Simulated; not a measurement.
Input:

End structure of the (113) surface of silicon, 1 pair of surface atoms bonded, H on 3 of 4 dangling bonds, none on a one-bond Si at depth 0.4 Å (bottom of the slab: built like the top, H on every dangling bond, free):

```yaml
crystal:
  lattice:
    - [7.73575, 0.00000, 0.00000]
    - [1.93394, 6.41414, 0.00000]
    - [0.00000, 0.00000, 32.50000]
  atoms:
    - { symbol: Si, position: [0.08931, 0.01002, 0.29513] }
    - { symbol: Si, position: [0.40364, 0.00470, 0.29452] }
    - { symbol: Si, position: [0.40170, 0.35590, 0.30388] }
    - { symbol: Si, position: [0.91919, 0.36288, 0.30439] }
    - { symbol: Si, position: [0.13546, 0.46745, 0.34316] }
    - { symbol: Si, position: [0.63772, 0.44337, 0.33959] }
    - { symbol: Si, position: [0.53913, 0.80997, 0.35307] }
    - { symbol: Si, position: [0.05047, 0.82720, 0.35518] }
    - { symbol: Si, position: [0.27629, 0.90700, 0.39476] }
    - { symbol: Si, position: [0.76886, 0.91077, 0.38989] }
    - { symbol: Si, position: [0.68065, 0.27234, 0.40403] }
    - { symbol: Si, position: [0.18312, 0.27365, 0.40545] }
    - { symbol: Si, position: [0.41093, 0.36388, 0.44306] }
    - { symbol: Si, position: [0.90759, 0.36292, 0.44263] }
    - { symbol: Si, position: [0.81724, 0.72874, 0.45429] }
    - { symbol: Si, position: [0.31916, 0.72496, 0.45709] }
    - { symbol: Si, position: [0.54545, 0.81818, 0.49366] }
    - { symbol: Si, position: [0.04545, 0.81818, 0.49366] }
    - { symbol: Si, position: [0.95455, 0.18182, 0.50634] }
    - { symbol: Si, position: [0.45455, 0.18182, 0.50634] }
    - { symbol: Si, position: [0.68278, 0.27123, 0.54569] }
    - { symbol: Si, position: [0.18081, 0.27481, 0.54299] }
    - { symbol: Si, position: [0.08912, 0.63597, 0.55704] }
    - { symbol: Si, position: [0.59283, 0.63704, 0.55721] }
    - { symbol: Si, position: [0.81918, 0.72834, 0.59591] }
    - { symbol: Si, position: [0.31739, 0.72639, 0.59441] }
    - { symbol: Si, position: [0.22388, 0.09256, 0.60538] }
    - { symbol: Si, position: [0.73101, 0.08974, 0.61021] }
    - { symbol: Si, position: [0.96064, 0.19071, 0.64698] }
    - { symbol: Si, position: [0.44938, 0.17294, 0.64495] }
    - { symbol: Si, position: [0.36442, 0.53277, 0.65694] }
    - { symbol: Si, position: [0.86138, 0.55731, 0.66059] }
    - { symbol: Si, position: [0.09734, 0.64938, 0.69457] }
    - { symbol: Si, position: [0.58021, 0.63766, 0.69589] }
    - { symbol: Si, position: [0.41080, 0.99083, 0.70513] }
    - { symbol: Si, position: [0.09686, 0.99655, 0.70572] }
    - { symbol: H, position: [0.04227, 0.91583, 0.25627] }
    - { symbol: H, position: [0.49138, 0.91371, 0.25481] }
    - { symbol: H, position: [0.37179, 0.46863, 0.26324] }
    - { symbol: H, position: [0.89234, 0.47646, 0.26387] }
    - { symbol: H, position: [0.60762, 0.52325, 0.73630] }
    - { symbol: H, position: [0.45852, 0.08528, 0.74388] }
    - { symbol: H, position: [0.00706, 0.08840, 0.74515] }
```

Set-up: 43 atoms, 16.3 Å thick at the start with caps and adatoms; mesh 4x5x1; 0.025 eV smearing; dipole correction on; 4 atoms held, the rest relaxed; no symmetry held; spin-polarised, ending with about 1.0 μB a cell; orders that need a larger cell were not tried, no spin-orbit, no U. In PBE it is, or lies within 0.01 eV a 1x1 cell of, the lowest of the 2 structures of its composition computed so far; subsurface sites and larger cells were not tried.

Predict the highest filled level below the top vacuum level from PBE.

4.79 eV

Estimate the gap of the slab on its k-mesh that PBE returns for this input.

0.59 eV
